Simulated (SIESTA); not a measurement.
## Several settings converged on a (100) slab of ScBi (cut from a parent of space group no. 225; 4 atoms in the cell)

```yaml
crystal:
  lattice:
    - [4.24697, 0.00000, 0.00000]
    - [-4.24697, 4.24697, 0.00000]
    - [0.00000, 0.00000, 17.00310]
  atoms:
    - { symbol: Bi, position: [0.00000, 0.00000, 0.58831] }
    - { symbol: Bi, position: [0.00000, 0.50000, 0.41169] }
    - { symbol: Sc, position: [0.00000, 0.00000, 0.41169] }
    - { symbol: Sc, position: [0.00000, 0.50000, 0.58831] }
```

Base method: LDA PW92, numerical atomic orbitals DZP, PseudoDojo LDA standard norm-conserving potentials (rewritten from UPF to PSML) in SIESTA.

Base settings: XC.functional = LDA; XC.authors = PW92; potentials = PseudoDojo LDA standard; PAO.BasisSize = DZP; PAO.EnergyShift = 0.005 Ry; MeshCutoff = 350 Ry; kgrid.MonkhorstPack = 5 5 1; OccupationFunction = MP; OccupationMPOrder = 0; ElectronicTemperature = 100 meV.

Core times come from one kind of shared machine, to one figure; runs under 30 s give none.

**The vacuum**

The mesh stays at the base's, so the ladder's end is converged at best in this setting alone. At 3.0 Å the gap equals the spacing of the layers, and the periodic images join up into the bulk crystal. Converged bulk would lie below the slab; that this row lies above it comes from the single k-point along the normal, not from repulsion between the faces. The next few rows, where the images still interact, can suffer from the same sparse sampling.

Only quantities that move along the ladder and can be compared are tabulated; forces are left out, as grid noise moves with the cell.

| vacuum between outermost atoms (Å) | free energy less the last step's (meV/atom) |
|---|---|
| 3.0 | 126.86 |
| 4.0 | 18.36 |
| 5.0 | 3.92 |
| 6.0 | -2.14 |
| 7.0 | -1.85 |
| 8.0 | -0.04 |
| 10.0 | 0.00 |
| 12.0 | 0.02 |
| 14.0 | 0.01 |
| 17.0 | 0.01 |
| 20.0 | 0.00 |
| 25.0 | 0.00 |
| 30.0 | 0.00 |

Smallest vacuum between outermost atoms (Å) that holds the free energy within 0.5 meV/atom of the last step, with all finer ones: 8.0; the step before is off by 1.8 meV/atom.

**The k-point mesh**

Only quantities that move along the ladder and can be compared are tabulated.

```tsv
kgrid.MonkhorstPack	free energy less the last step's (meV/atom)	largest difference of a force vector from the last step's (eV/Å)	core time / last (rough)
2 2 1	303.07	0.756	0.7
3 3 1	47.03	0.235	0.5
4 4 1	5.58	0.107	–
5 5 1	0.75	0.057	0.6
6 6 1	-1.82	0.025	0.5
7 7 1	-1.49	0.010	0.5
8 8 1	-1.15	0.006	0.5
9 9 1	-0.69	0.008	0.5
11 11 1	-0.15	0.005	0.5
13 13 1	-0.19	0.001	0.5
15 15 1	-0.28	0.001	0.6
17 17 1	-0.20	0.001	0.6
20 20 1	-0.02	0.001	0.7
24 24 1	0.03	0.001	0.7
28 28 1	0.00	0.000	1
```

Coarsest kgrid.MonkhorstPack that holds the forces within 0.02 eV/Å of the last step, with all finer ones: 7 7 1; the step before is off by 0.025 eV/Å.

Coarsest kgrid.MonkhorstPack that holds the free energy within 2 meV/atom of the last step, with all finer ones: 5 5 1; the step before is off by 5.6 meV/atom.

On the base run: the starting cell comes from a database of computed structures (which also holds hypothetical and non-ambient phases and stackings), without a prior relaxation at this level. The slab is cut from that crystal, and its faces are unrelaxed. Its lattice was rescaled by up to half a per cent. Values carry the incompleteness of an atom-centred basis.

Left out of this page: 1 run of the series outside the window shown, repeating another row's setting, or not comparable.
